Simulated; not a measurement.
cubic perovskite SrTiO3, (001) cell, strained to SrTiO3 +3.0% (untilted and non-polar, as the cell's symmetry holds it, where a distortion can lie lower; held in plane at the lattice of SrTiO3 strained by +3 %): strain +3.00 and +3.00 % in plane, -1.70 % along the normal after relaxing.

```xyz
5
Lattice="4.0546 0.0000 0.0000 0.0000 4.0546 0.0000 0.0000 0.0000 3.8696" Properties=species:S:1:pos:R:3 pbc="T T T"
Sr     0.0000     0.0000     0.0000
O      2.0273     2.0273     0.0000
Ti     2.0273     2.0273     1.9348
O      2.0273     0.0000     1.9348
O      0.0000     2.0273     1.9348
```

Values marked by level come from PBE (plane waves to 420 eV, PAW); HSE06 (plane waves to 420 eV, PAW). Geometries and values that name no level are of the first. No spin–orbit coupling; the runs are not spin-polarised; PBE gaps are too small against experiment. Its k-point mesh 8×8×8, Fermi–Dirac width 0.01 eV. HSE06 ran on meshes of its own (5×5×5); its edges and gaps are taken over the mesh and over extra points off it, mostly where PBE has its edges.

All levels ran on one geometry.

| level | mesh | gap (eV) | valence edge over the mean potential (eV) | conduction edge (eV) |
|---|---|---|---|---|
| PBE | 8×8×8 | 1.70 | 5.46 | 7.16 |
| HSE06 | 5×5×5 | [?] | [?] | [?] |

### Question
Complete the blanks.

### Answer

- HSE06, gap (eV): 3.13
- HSE06, valence edge over the mean potential (eV): 4.44
- HSE06, conduction edge (eV): 7.56
